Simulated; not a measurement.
## Li2S: biaxial strain −1.67 %, plane normal [111], relaxed out of plane

Base system: Li2S in the anti-fluorite structure (space group Fm-3m, No. 225; a = 5.6549 Å). Axes: x, y, z lie along the cube axes.

The change: compressive biaxial strain of 1.67 % in the plane normal to [111], as in epitaxy on a mismatched substrate; the out-of-plane cell vector and the atoms relax.

All numbers come from PBEsol, spin-orbit coupling left out. Γ-centred 10×10×10 mesh, Fermi–Dirac width 0.05 eV.

The volume per atom falls by 0.39 Å³, from 15.07 Å³ to 14.68 Å³ and the space group goes from Fm-3m (No. 225) to R-3m (No. 166). The shortest interatomic distance falls by 0.031 Å, from 2.449 Å to 2.418 Å and the energy grows by 2.7 meV/atom. The pressure (mean of the normal stresses, compression positive) goes from zero to 1.18 GPa and the band gap shrinks by 0.059 eV to 3.15 eV. The gap character comes out as indirect, Γ → F and the smallest direct gap grows by 0.08 eV (4.21 eV → 4.29 eV). The electron mass is still 0.62 mₑ along k, 0.33 mₑ across (at X) and the valence-band top at Γ (three highest levels, from the VBM) becomes 0.00, 0.00, -0.10 eV (base: 0.00, 0.00, 0.00 eV). The valley order (the lowest conduction-band minima on the path, energy above the VBM, named in the base's zone) goes from X along ⟨100⟩ 3.20 eV; Γ 4.21 eV to X along [010] 3.15 eV; Γ 4.29 eV and the out-of-plane strain is +0.75 %. The ratio −ε⊥/ε∥ amounts to 0.45 and the mean in-plane stress (compression positive) is +1.8 GPa.

Cost of the whole job for the changed cell (relaxation, final SCF and bands): around 23 core-seconds (rough).

Masses are band curvatures over ±0.01 Å⁻¹ around the edge. Along k means along the line from Γ to the band edge. No phonon test of stability was made. Labels are those of the standard path for the cell's own space group.
